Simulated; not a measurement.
The parent structure is boron in a hypothetical prototype cell relaxed at zero pressure, not its stable form (space group Cmce, No. 64; a = 2.925 Å, b = 5.306 Å, c = 3.249 Å). Axes: x, y, z lie along a, b, c of the conventional cell.

Method: PBEsol (PAW, no spin-orbit coupling).

Before the change:

* **Space group**: Cmce (No. 64)

The change: a pure shear with ε_xz = ε_zx = 0.0062, atoms relaxed at fixed cell.

**Question.** How does this affect the energy relative to the base?

**Answer.** The energy grows by 1.1 meV/atom.

**Question.** What does the calculation give for the space group after the change?

**Answer.** The space group goes from Cmce (No. 64) to C2/c (No. 15).

For a metal this mesh is rough: anisotropic stresses are uncertain by several tenths of a GPa, and small strain energies follow. Each relaxation kept the symmetry of its starting cell; stability was not tested.
